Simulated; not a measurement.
# GaP, alloy series

Consider GaP in the zinc blende structure (space group F-43m, No. 216; a = 5.438 Å).

The other end (x = 1) is GaAs in the zinc blende structure (space group F-43m, No. 216): 22.65 Å³/atom, gap 0.42 eV.

As replaces a fraction x of P; each row is one arrangement (x, atoms in the cell, starting space group or random), fully relaxed.

All numbers come from PBEsol/PAW, no spin-orbit coupling.

```csv
As fraction x,band gap (eV)
0,1.45
"0.25 (Amm2, 8 atoms)",?
"0.333 (I-4m2, 6 atoms)",1.27
"0.333 (P3m1, 6 atoms)",1.18
1,0.42
```

Question: Fit E_g(x) = (1 − x) E_g(0) + x E_g(1) − b x(1 − x) with the ends held to the rows shown and predict the withheld row.

Answer: Least squares on the printed values gives b = -0.53 eV (largest residual 0.05 eV); this predicts a gap of 1.29 eV, against 1.19 eV from the straight line alone, and the run gives 1.25 eV, 0.04 below the fit. GaP's gap is indirect and GaAs's direct, so one parabola spans a change of conduction-band edge, and this b isn't the bowing of either edge.

Each cell is one ordered arrangement of few atoms, which overstates ordering effects compared with a random alloy. Stability against distortions was not tested.
